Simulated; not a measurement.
InAs: energy against volume

InAs (zinc blende, F-43m, 28.506 Å³/atom at rest, cube axes along x, y and z) under an equal strain ε along all three axes. r2SCAN in a plane-wave DFT program (PAW, default set), 500 eV, 9×9×9 Γ-centred mesh, Fermi-Dirac smearing 0.05 eV; ions are relaxed within the symmetry of each cell.

Here V stands for volume and E for E less E0.

| volume (Å³/atom) | E less E0 (meV/atom) | pressure (GPa) |
|---|---|---|
| 26.017 | ? | ? |
| 26.830 | 19.58 | 3.99 |
| 27.243 | 10.76 | 2.88 |
| 27.660 | 4.65 | 1.84 |
| 28.081 | 1.12 | 0.88 |
| 28.506 | 0.00 | 0.00 |
| 28.936 | 1.15 | -0.83 |
| 29.370 | 4.44 | -1.59 |
| 29.808 | 9.78 | -2.30 |
| 30.251 | 17.07 | -2.96 |

Fit E of the 9 rows that show it with the third-order Birch-Murnaghan form, a cubic in V^(-2/3). With u = V^(-2/3) - 0.1072, the rows have u = 0.0043800, 0.0032494, 0.0021365, 0.0010410, -0.0000376, -0.0011019, -0.0021497, -0.0031813, -0.0041993. Least squares gives E = -0.011 + 45.4·u + 994483·u² + 3683355·u³. Residuals (row less fit): 0.004, -0.003, -0.011, 0.002, 0.011, 0.008, -0.011, -0.011, 0.008; standard error 0.011 (degrees of freedom: 5). Its minimum lies at u = -0.0000228, so V0 = (0.1071772)^(-3/2) = 28.50. There d²E/du² = 1988000 and d³E/du³ = 2.210e7, so B0 = (4/9) × 28.50^(-7/3) × 1988000 × 0.160218 = 57.1 GPa (the last factor turns the table's units into GPa).

Question: Predict the withheld E at V = 26.017 from the fit, and compare with the calculation.

Answer: u = 0.0066925, so E = -0.011 + 45.4 × 0.0066925 + 994483 × 0.0066925² + 3683355 × 0.0066925³ = 45.939 meV/atom. The calculation gives 45.99 meV/atom, 0.051 meV/atom above the prediction (0.1 % of the range of E in the table). The row lies outside the fitted rows, so this is an extrapolation. From the scatter of the fitted rows alone, a prediction at this place has a standard error of 0.055 meV/atom, so the miss is 0.9 times that.

This level leaves no gap over 0.05 eV at strains ε of 0.50, 1.00, 1.50 and 2.00 %, where the mesh may be coarse. Other structures, which can take over under pressure, weren't tried. Rows are the converged runs of the series near zero and its far end; series whose fitted rows scatter by over a few per cent of the range, as at a crossing or softening among them, aren't shown in this form.
